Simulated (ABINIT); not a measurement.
Worked example: self-consistent single point of Ba (Im-3m, 1 atom in the cell) in ABINIT.

Computed with PBEsol, PAW (JTH v2.0 PBE PAW, files made for PBE) (plane waves; ABINIT 10.0.3).

```xyz
1
Lattice="-2.5599 2.5599 2.5599 2.5599 -2.5599 2.5599 2.5599 2.5599 -2.5599" Properties=species:S:1:pos:R:3 pbc="T T T"
Ba     0.0000     0.0000     0.0000
```

Reference input (self-consistent single point, DFT, PBE, plane waves, PAW (JTH v2.0 PBE PAW)): pseudos = [Ba.GGA_PBE-JTH.xml]; ecut = 20 Ha; pawecutdg = 40 Ha; ixc = 11; occopt = 3; tsmear = 0.00183747 Ha; ngkpt = 12 12 12; nshiftk = 1; shiftk = 0 0 0; potentials = JTH v2.0 PBE PAW; nband = 10; kptopt = 1. This run's input differs from it in these lines:

```diff
@@ -17,3 +17,3 @@
 pawecutdg 40 Ha
-ixc 11
+ixc -116133
 occopt 3
```

Log, with long lists cut:

```
--- !BeginCycle
solver: {iscf: 17, nstep: 80, nline: 4, wfoptalg: 10, }
tolerances: {toldfe: 1.00E-09, }
...

     iter   Etot(hartree)      deltaE(h)  residm     nres2
 ETOT  1  -25.824262219189    -2.582E+01 2.688E-02 1.220E-01
 ETOT  2  -25.838577382406    -1.432E-02 1.801E-03 9.477E-03
 ETOT  3  -25.838526643450     5.074E-05 4.858E-04 1.940E-03
 ETOT  4  -25.838534650599    -8.007E-06 3.373E-04 3.659E-04
 ETOT  5  -25.838537098653    -2.448E-06 3.821E-05 7.711E-06
 ETOT  6  -25.838537126727    -2.807E-08 1.216E-05 4.536E-07
 ETOT  7  -25.838537127084    -3.566E-10 3.457E-06 5.940E-08
 ETOT  8  -25.838537127068     1.529E-11 4.131E-06 1.611E-09
 At SCF step    8, etot is converged :
  for the second time, diff in etot=  1.529E-11 < toldfe=  1.000E-09

 Cartesian components of stress tensor (hartree/bohr^3)
  sigma(1 1)=  3.66639200E-05  sigma(3 2)=  0.00000000E+00
  sigma(2 2)=  3.66639200E-05  sigma(3 1)=  0.00000000E+00
  sigma(3 3)=  3.66639200E-05  sigma(2 1)=  0.00000000E+00

 ----iterations are completed or convergence reached----

 reduced coordinates (array xred) for    1 atoms
       0.000000000000      0.000000000000      0.000000000000
 cartesian forces (eV/Angstrom) at end:
    1     -0.00000000000000    -0.00000000000000    -0.00000000000000
 frms,max,avg= 0.0000000E+00 0.0000000E+00   0.000E+00  0.000E+00  0.000E+00 e/A
 length scales=  8.378973358687  8.378973358687  8.378973358687 bohr
   [... lines left out ...]
 Fermi (or HOMO) energy (eV) =   1.62546   Average Vxc (eV)=  -7.54689
   [... lines left out ...]
'-kT*entropy'       : -3.78770392973917E-04
total_energy        : -2.58385450024512E+01
total_energy_eV     : -7.03102566445585E+02
...

-Cartesian components of stress tensor (GPa)         [Pressure= -1.0787E+00 GPa]
- sigma(1 1)=  1.07868959E+00  sigma(3 2)=  0.00000000E+00
- sigma(2 2)=  1.07868959E+00  sigma(3 1)=  0.00000000E+00
- sigma(3 3)=  1.07868959E+00  sigma(2 1)=  0.00000000E+00

 Calculation completed.
```

The run converged in 8 iterations. 

The starting cell has typed, rounded lattice constants, without a prior relaxation at this level. Its lattice was rescaled by a random factor within 2.5 % of one. The potentials were made for another functional than the one used.

These are the values that this program gave, and no reference: the one-centre exchange-correlation terms come from a truncated expansion.

Cost on one core of a shared machine: roughly 20 s.
